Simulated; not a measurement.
Results of PBE (plane waves, PAW) for 1T (CdI2-type) TiBr₂ (cell taken from a computed entry).

Numerical settings: plane-wave cutoff 500 eV, spin-polarised start, scalar-relativistic PAW data made under PBE.

Computed at the level's own relaxed cell.

Question: Predict the equilibrium volume per atom, equilibrium lattice constant a and c axis length.

Answer: 
- equilibrium volume per atom: 29.79 Å³/atom
- equilibrium lattice constant a: 3.739 Å
- c axis length: 7.380 Å

Note: the magnetic order was assumed, not searched for or taken from measurement; the cell comes from a level without a dispersion term, which matters for the spacing of layers, chains or molecules; the relaxation could not lower the start's symmetry, so the cell can be a saddle point above a distorted one; the cell has widely spaced layers and the level no dispersion term, so their spacing and the moduli can rest on weak binding.

Computing time: very roughly 4 core-minutes.
